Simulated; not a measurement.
The parent structure is BN in the h-BN type structure (space group P6_3/mmc, No. 194; a = 2.5005 Å, c = 6.4117 Å).

The change: every B is replaced by Bi; the structure is relaxed again. The layers close up into a hypothetical network in which each Bi has five N neighbours (a = 4.131 Å, c = 5.100 Å, same space group), so it is no longer a layered crystal.

Levels (PAW): PBEsol-D3(BJ) (420 eV, without spin-orbit coupling); r2SCAN (500 eV, no SOC); HSE06 (420 eV, without spin-orbit coupling); PBEsol+SOC (420 eV, noncollinear with spin-orbit coupling).

At the geometry relaxed with PBEsol-D3(BJ), these levels gave the following band gaps, in shuffled order: (a) 0.06 eV, (b) 0.26 eV, (c) 0.11 eV, (d) zero.

Question: Match each gap to its level.

Answer: (a) PBEsol-D3(BJ); (b) HSE06; (c) r2SCAN; (d) PBEsol+SOC.

Higher levels are single points at the geometry relaxed with the first level. HSE06 was sampled on its mesh, a few special points and the semilocal edge points, so its gap is an upper bound. The spin-orbit shifts are approximate. With Bi present, leaving out spin-orbit coupling can shift gaps and masses markedly. A substituted structure can be a hypothetical phase: it was relaxed in the symmetry of its start and not tested for stability. A zero or small gap at this level can be the functional's error rather than a property of the material.
